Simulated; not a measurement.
The starting structures come from a database of crystals and need not be the phases stable at ambient conditions.

 Where the default PAW files enter, the runs use the earlier of the program's two default sets.

Crystal: SrAlGeH (P3m1, not sure to be the ambient phase, 4 atoms a cell, 19.6 Å³ an atom); both levels run on this one cell.

Complex bands along the normal of (001) by the program (plane waves, PAW, no spin-orbit coupling). r2SCAN gives a gap of 1.03 eV and a slowest mid-gap decay of 0.198 1/Å.

Problem. What does PBE give on the same cell, and what does that do to the current through 2 nm?

Solution. Gap 0.72 eV, κ = 0.158 1/Å. The mid-gap transmission through 2 nm changes by exp(2 × 20 × (0.198 − 0.158)) = a factor of 5.0 against r2SCAN.

The program is a first-principles code.
